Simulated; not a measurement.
**GaAs under load (space group P6_3mc): band-edge transport data**

Given:

```
CELL_PARAMETERS angstrom
      3.94492     0.00000     0.00000
     -1.97246     3.41640     0.00000
      0.00000     0.00000     6.50637
ATOMIC_POSITIONS crystal
  Ga 0.33333 0.66667 0.00065
  Ga 0.66667 0.33333 0.50065
  As 0.33333 0.66667 0.37435
  As 0.66667 0.33333 0.87435
```

All values below come from r2SCAN with spin-orbit coupling, rigid bands (plane waves, PAW). Condition of this run: hydrostatic pressure of 2.4 GPa (compression positive) (the target of the relaxation). Cell: cell and atoms relaxed with PBEsol, then loaded as said.

```
Item                                                                                                                                                                 Value
---------------------------------------------------------------------------------------------------------------------------------------  ---------------------------------
band gap                                                                                                                                                           1.07 eV
electron conductivity mass (300 K, dilute)                                                                                               0.111 (x), 0.111 (y), 0.96 (z) mₑ
hole conductivity mass (300 K, dilute)                                                                                                     0.31 (x), 0.31 (y), 0.86 (z) mₑ
effective density of states N_c (300 K)                                                                                                                        2.8e18 cm⁻³
effective density of states N_v (300 K)                                                                                                                        5.3e18 cm⁻³
density-of-states mass, electrons                                                                                                                                  0.23 mₑ
density-of-states mass, holes                                                                                                                                      0.35 mₑ
Seebeck coefficient, n-type 1e19 cm⁻³, 300 K                                                                                                                     -163 μV/K
best n-type power factor at 300 K for τ = 10 fs (best axis; densities from 1e16 to 1e21 cm⁻³ tried, whether or not they can be reached)         34 μW/(cm·K²) at 3e20 cm⁻³
Seebeck coefficient, p-type 1e19 cm⁻³, 300 K                                                                                                                      200 μV/K
```

Rigid bands; masses and Seebeck coefficients take one relaxation time τ for all states and one kind of carrier; polarons and phonon drag are left out. Geometry: cell and atoms relaxed with PBEsol.

GaAs under load (space group P6_3mc) is not the form stable at room temperature and pressure; it is a metastable, high-pressure, high- or low-temperature or hypothetical form.
